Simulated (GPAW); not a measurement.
# A series of runs on a sheet of CdI2 (3 atoms in the cell)

```
CdI2
1.0
    4.16029     0.00000     0.00000
   -2.08014     3.60291     0.00000
    0.00000     0.00000    17.44736
Cd I
1 2
Direct
  0.00000   0.00000   0.50000
  0.33333   0.66667   0.59879
  0.66667   0.33333   0.40121
```

Base run A: LDA (Perdew-Wang 92), GPAW PAW datasets LDA (gpaw-data 1.0.1) (GPAW 25.7.0), self-consistent single point.

Its settings: mode = pw; ecut = 600 eV; xc = LDA; kpts = 9 9 1; mesh shift (steps) = 0 0 0; occupations.name = fermi-dirac; occupations.width = 0.136 eV; nbands = -9; convergence.forces = 0.001 eV/Å; symmetry.symmorphic = false; symmetry.tolerance = 0.0005; maxiter = 120.

The starting cell was generated: these elements placed on a structure prototype, without a prior relaxation; it need not be a known phase or ordering of this composition. Its lattice was rescaled in the plane by a random factor within 2.5 % of one. Spin-orbit coupling is off.

A dash stands where there is no value to compare (another energy zero or no entropy term, no result, no spin, no clean gap, or a mesh too coarse for one). Run A is gapped too, but its empty bands were not held to convergence, so its gap is left out. 

Runs:
- B: xc: LDA → PBE; kpts: 9 9 1 → 6 6 1; nbands: -9 → -6; convergence.bands: default → -4; potentials: GPAW PAW datasets PBE (gpaw-data 1.0.1) [PBE]
- C: xc: LDA → PBE; kpts: 9 9 1 → 7 7 1; nbands: -9 → -6; convergence.bands: default → -4; potentials: GPAW PAW datasets PBE (gpaw-data 1.0.1) [PBE]
- D: xc: LDA → PBE; nbands: -9 → -6; convergence.bands: default → -4; potentials: GPAW PAW datasets PBE (gpaw-data 1.0.1) [PBE]

```tsv
run	largest force (eV/Å)	gap on the mesh (eV)	k-points
A	0.181	–	12
B	0.352	2.451	7
C	0.354	2.544	8
D	0.353	2.508	12
```

Run C against A: The largest force goes from 0.181 to 0.354 eV/Å.

Run D against A: The largest force goes from 0.181 to 0.353 eV/Å.

Run B against A: The largest force goes from 0.181 to 0.352 eV/Å.

These are magnitudes. The forces on the iodine atoms also reverse: they point towards the Cd plane in A and away from it in B, C and D.
